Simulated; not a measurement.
Data:

```
CELL_PARAMETERS angstrom
      3.76920     0.00000     0.00000
      0.00000     4.62004     0.00000
      0.00000     0.00000    17.75338
ATOMIC_POSITIONS crystal
  Ge 0.25000 0.38468 0.42703
  Se 0.75000 0.01026 0.43460
  Se 0.25000 0.51026 0.56540
  Ge 0.75000 0.88468 0.57297
```

No spin polarisation.

The values are results of r2SCAN+rVV10, PAW, 500 eV (spin-orbit coupling left out), not measurements. Γ-centred 9×7×1 mesh, Fermi–Dirac width 0.05 eV. The cell is a slab with vacuum along z.

### Question
What is the computed band gap?

### Answer
1.60 eV.

### Question
Estimate the gap character.

### Answer
Indirect, Γ–Z (75 % along) → Γ–X (80 % along).

### Question
What is the computed smallest direct gap?

### Answer
1.86 eV.

### Question
What is the computed layer's space group (with vacuum)?

### Answer
Pmn2_1 (No. 31).

Whether these cells are dynamically stable was not tested. The cell was made from GeSe in the GeS type structure (space group Pnma, No. 62; layered, stacked along the Cartesian x axis) by this change: a free-standing slab of 1 layer (4 atoms, 4 a layer) is cut normal to the stacking axis, with 15 Å of vacuum and the in-plane cell relaxed.
